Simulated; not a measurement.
**Input and output of a self-consistent single point for KRuF6 (R3m, 8 atoms in the cell) (unnamed code)**

Computed with PBEsol, default PAW files made with PBE (plane waves; the unnamed code).

Input:

Unnamed-code input:
```yaml
crystal:
  lattice:
    - [3.761826, 2.171891, 2.446160]
    - [-3.761826, 2.171891, 2.446160]
    - [0.000000, -4.343782, 2.446160]
  atoms:
    - { symbol: K, position: [0.506813, 0.506813, 0.506813] }
    - { symbol: Ru, position: [0.000000, 0.000000, 0.000000], spin: 2.0 }
    - { symbol: F, position: [0.268290, 0.268290, 0.919080] }
    - { symbol: F, position: [0.731710, 0.731710, 0.080920] }
    - { symbol: F, position: [0.919080, 0.268290, 0.268290] }
    - { symbol: F, position: [0.080920, 0.731710, 0.731710] }
    - { symbol: F, position: [0.268290, 0.919080, 0.268290] }
    - { symbol: F, position: [0.731710, 0.080920, 0.731710] }
basis:
  ecutwfc: 30.9 Ry
kpoints:
  mp_grid: { grid: [3, 3, 3] }
hamiltonian:
  xc: pbesol
  pseudopotentials: { kind: paw }
magnetization:
  spin_polarized: true
scf:
  occupations: { method: fermi_dirac, width: 0.0007 Ry }
output:
  forces: true
  eigenvalues: true
  stress: true
```

Log, with long lists cut:

```
WARN dft: RAYON_NUM_THREADS=1 ignored (pool sized by the plan → 1); use --threads N
Pseudopotentials: kind: paw
Pseudopotential: K, paw, valence charge 9
Pseudopotential: Ru, paw, valence charge 16
Pseudopotential: F, paw, valence charge 7
Crystal: 8 atoms, lattice volume = 119.915 Å³
Basis set: ecut = 420.4159175005146 eV, 2367 PW (Γ), exchange–correlation on 72×72×72 points (8 copies of the dense FFT grid, shifted against one another)
Bands: 43, of which v1, the nominal top of the filled ones, is band 34 counted from 1 (33 counted from 0)
Symmetry: 6 space group operations
Space group: R3m (ITA 160), of the structure as read, at distance tolerance 4.9e-5 Å
Magnetic group: BNS 160.65 (UNI 1295), of the structure as read, at distance tolerance 4.9e-5 Å
k-points: 6 of 27 (time reversal used)
PAW frozen core: K, regenerated for the run's functional, and the local potential with it
PAW frozen core: Ru, regenerated for the run's functional, and the local potential with it
PAW frozen core: F, regenerated for the run's functional, and the local potential with it
Initial density: superposition of atomic densities (chi_scale 0.1, normalization cell, long waves kept (reshape's long-wave potential 0.01 eV rms))
Starting moments: Σ|m| = 2 μB on 1 of 8 sites
Initial wavefunctions: pseudopotential atomic-orbital guess
Eigensolver: davidson
Functional: x = pbesol(κ = 0.804, μ = 0.12345679012345678), c = pbesol(β = 0.046)
SCF iter   1: F=—  HF=-12138.344687 eV  |F-HF|=—  |Δ(HF+E_count)|=         —  Δρ=5.41e-2 (↑5.23e-2 ↓5.41e-2)  dr2=8.68e0  dr2_m=6.84e-1  M=3.000 μB ∫|m|=3.030 μB  β_m=0.30  ethr=3.10e-3  ⟨swp⟩=6.9  Hψ=2117  notcnv=0
Mixer restart at iter 1: flushing history
all-band conjugate gradients solve this SCF's bands
preconditioner: auto → Resta (q_TF=auto, 2.476 Å⁻¹)
spin=Collinear: Resta preconditioning applied to the charge; magnetization (m = ρ↑ − ρ↓) channel mixes plain (no charge-response kernel on spin).
SCF iter   2: F=—  HF=-12136.300574 eV  |F-HF|=—  |Δ(HF+E_count)|=    2.04e0  Δρ=3.18e-2 (↑3.18e-2 ↓2.61e-2)  dr2=2.72e0  dr2_m=3.86e-1  M=3.000 μB ∫|m|=3.036 μB  β_m=0.43  ethr=3.10e-3  ⟨swp⟩=2.5  Hψ=962  notcnv=0  defer=49
SCF iter   3: F=—  HF=-12135.755278 eV  |F-HF|=—  |Δ(HF+E_count)|=   5.45e-1  Δρ=1.49e-2 (↑1.49e-2 ↓1.21e-2)  dr2=9.15e-1  dr2_m=9.06e-2  M=3.000 μB ∫|m|=3.052 μB  β_m=0.67  ethr=3.10e-3  ⟨swp⟩=2.6  Hψ=998  notcnv=0  defer=50
SCF iter   4: F=—  HF=-12135.446144 eV  |F-HF|=—  |Δ(HF+E_count)|=   3.09e-1  Δρ=3.49e-3 (↑3.33e-3 ↓3.49e-3)  dr2=7.74e-2  dr2_m=6.72e-4  M=3.000 μB ∫|m|=3.074 μB  β_m=0.83  ethr=1.37e-3  ⟨swp⟩=3.7  Hψ=981  notcnv=0  defer=50
SCF iter   5: F=—  HF=-12135.435592 eV  |F-HF|=—  |Δ(HF+E_count)|=         —  Δρ=3.48e-3 (↑2.82e-3 ↓3.48e-3)  dr2=3.22e-2  dr2_m=4.64e-4  M=3.000 μB ∫|m|=3.075 μB  β_m=0.83  ethr=1.16e-4  ⟨swp⟩=3.5  Hψ=1086  notcnv=0  defer=47
Mixer restart at iter 5: flushing history
SCF iter   6: F=—  HF=-12135.438806 eV  |F-HF|=—  |Δ(HF+E_count)|=   3.21e-3  Δρ=2.20e-3 (↑2.16e-3 ↓2.20e-3)  dr2=1.25e-2  dr2_m=2.78e-5  M=3.000 μB ∫|m|=3.074 μB  β_m=0.70  ethr=4.81e-5  ⟨swp⟩=3.1  Hψ=984  notcnv=0  defer=47
SCF iter   7: F=—  HF=-12135.436461 eV  |F-HF|=—  |Δ(HF+E_count)|=   2.35e-3  Δρ=4.26e-4 (↑3.78e-4 ↓4.26e-4)  dr2=1.52e-3  dr2_m=1.91e-5  M=3.000 μB ∫|m|=3.074 μB  β_m=0.85  ethr=1.86e-5  ⟨swp⟩=2.3  Hψ=926  notcnv=0  defer=47
SCF iter   8: F=—  HF=-12135.436651 eV  |F-HF|=—  |Δ(HF+E_count)|=   1.91e-4  Δρ=1.53e-4 (↑9.07e-5 ↓1.53e-4)  dr2=8.30e-5  dr2_m=3.96e-6  M=3.000 μB ∫|m|=3.074 μB  β_m=0.92  ethr=2.27e-6  ⟨swp⟩=2.5  Hψ=868  notcnv=0  defer=47
SCF iter   9: F=—  HF=-12135.436660 eV  |F-HF|=—  |Δ(HF+E_count)|=   8.64e-6  Δρ=4.58e-5 (↑2.73e-5 ↓4.58e-5)  dr2=6.06e-6  dr2_m=2.65e-7  M=3.000 μB ∫|m|=3.074 μB  β_m=0.96  ethr=1.24e-7  ⟨swp⟩=2.1  Hψ=873  notcnv=0  defer=47
SCF iter  10: F=—  HF=-12135.436663 eV  |F-HF|=—  |Δ(HF+E_count)|=   3.35e-6  Δρ=2.50e-5 (↑2.35e-5 ↓2.50e-5)  dr2=1.76e-6  dr2_m=5.70e-9  M=3.000 μB ∫|m|=3.074 μB  β_m=0.78  ethr=9.04e-9  ⟨swp⟩=2.0  Hψ=914  notcnv=0  defer=47
SCF iter  11: F=—  HF=-12135.436663 eV  |F-HF|=—  |Δ(HF+E_count)|=   2.98e-7  Δρ=2.95e-6 (↑2.95e-6 ↓2.60e-6)  dr2=4.42e-8  dr2_m=2.94e-10  M=3.000 μB ∫|m|=3.074 μB  β_m=0.89  ethr=2.63e-9  ⟨swp⟩=2.0  Hψ=720  notcnv=0  defer=47
SCF iter  12: F=-12135.436663 eV  HF=-12135.436663 eV  |F-HF|=6.37e-9  |Δ(HF+E_count)|=   6.03e-8  Δρ=2.61e-6 (↑1.52e-6 ↓2.61e-6)  dr2=1.61e-8  dr2_m=8.07e-10  M=3.000 μB ∫|m|=3.074 μB  ethr=6.60e-11  ⟨swp⟩=10.2  Hψ=2358  notcnv=0
SCF 1 converged in 12 iterations: F = -12135.436663 eV  dr2 = 1.61e-8
SCF converged after 12 iterations
Magnetization: 3.0000 μB (35.0000 up, 32.0000 down)
Absolute magnetization: 3.0793 μB (∫|ρ↑−ρ↓|, with the PAW one-centre terms)
Spin contamination: 0.0062 ħ² per cell (⟨S²⟩ above its minimum at these occupations)
Per-site moments (μB) at R_I (Å): [(0.0015803483228687286, 1.166341514682146), (1.5366067318843726, 0.7764794636600736), (0.13344490092407243, 0.7764794636600736), (0.13156426851554695, 0.7764794636600737), (0.13344490092407224, 0.7764794636600737), [...]
Free energy (F): -12135.436663 eV
Harris-Foulkes:  -12135.436663 eV  (|F-HF|=6.37e-9)
Internal energy: -12135.436663 eV  (E = F + TS)
E sigma→0 (E₀):  -12135.436663 eV
Fermi energy:    3.069321 eV
--- Per-component energies (eV) ---
  E_band       = -751.347638
  E_kinetic    = 1986.526647
  E_local      = -7186.652596  (includes V_loc(G=0)·N_el)
  E_nonlocal   = 799.134729
  E_hartree    = 2645.911089
  E_xc         = -787.697106
  E_vxc        = -1001.247689  (∫ρ·V_xc dr)
  E_paw        = -5319.345107  (= ΣΔE_a)
  E_vpaw       = -640.938530  (= ΣTr[D̂ρ^β])
  E_aug_tail   = 0.011589  (compensation charges beyond the density's cutoff)
  E_ewald      = -4273.941745
  E_core_change = 0.615837  (= ΣΔE_core)
  E_smearing   = -0.000000  (= −TS)
  E_closure    = 0.000000  (closes the sum)
  Σ components = -12135.436663   (vs F -12135.436663, Δ=0.00e0)
--- Forces (eV/Å), atoms counted from 1 ---
  atom   1  K     -0.00000000     0.00000000    -0.06046251
  atom   2  Ru     0.00000000    -0.00000000     0.13721584
  atom   3  F     -0.00000000    -0.36498473    -0.26269931
  atom   4  F      0.00000000     0.34303139     0.23712969
  atom   5  F      0.31608605     0.18249237    -0.26269931
  atom   6  F     -0.29707390    -0.17151570     0.23712969
  atom   7  F     -0.31608605     0.18249237    -0.26269931
  atom   8  F      0.29707390    -0.17151570     0.23712969
  max |Σ_I F_I| component: 4.45e-5 eV/Å
--- Stress (GPa, compression-positive) ---
       -1.427191      -0.000000      -0.000000
       -0.000000      -1.427191       0.000000
       -0.000000       0.000000      -1.692637
  P = ⅓ Tr σ = -1.5157 GPa (-15.157 kbar)
  The stress holds the Pulay correction. Without it, at fixed plane waves, as pw.x and ABINIT print it: P = -2.1860 GPa
--- Band table (eV; the first three rows and the last of 12) ---
  k-point 0 ↑: bands = ["-72.5216", "-42.5557", "-42.5037", "-42.5037", "-24.1913", "-19.7911", "-19.4095", "-19.4095", "-19.0449", "-19.0449", "-19.0119", "-7.7854", "-7.7489", "-7.7489", "-3.8788", "-3.8788", "-3.0921", "-3.0433", "-3.0433", [...]
  k-point 1 ↑: bands = ["-72.5216", "-42.5557", "-42.5038", "-42.5037", "-24.1884", "-19.7389", "-19.4283", "-19.3905", "-19.1210", "-19.0256", "-19.0231", "-7.8069", "-7.7553", "-7.7483", "-3.7786", "-3.7439", "-3.1145", "-3.0280", "-2.8427", [...]
  k-point 2 ↑: bands = ["-72.5216", "-42.5557", "-42.5038", "-42.5037", "-24.1860", "-19.6783", "-19.4509", "-19.3931", "-19.1106", "-19.1088", "-18.9984", "-7.8146", "-7.7455", "-7.7361", "-3.8117", "-3.7059", "-3.1047", "-2.9805", "-2.7879", [...]
  k-point 5 ↓: bands = ["-70.8793", "-40.8713", "-40.8016", "-40.8016", "-24.1820", "-19.4025", "-19.2343", "-19.2110", "-18.8584", "-18.7650", "-18.7539", "-7.8178", "-7.7460", "-7.7368", "-3.4816", "-3.4366", "-2.2915", "-2.2650", "-2.0449", [...]
```

The run converged in 12 iterations.

The starting cell comes from a database of computed structures (which also holds hypothetical and non-ambient phases and stackings), without a prior relaxation at this level. Its lattice was rescaled by up to half a per cent. One atom was moved a little off its site on purpose. With one magnetic atom in the cell only a parallel order is possible. The unnamed code's pressure includes its estimate of the finite-basis (Pulay) stress. Without the estimate this run gives -2.19 GPa.
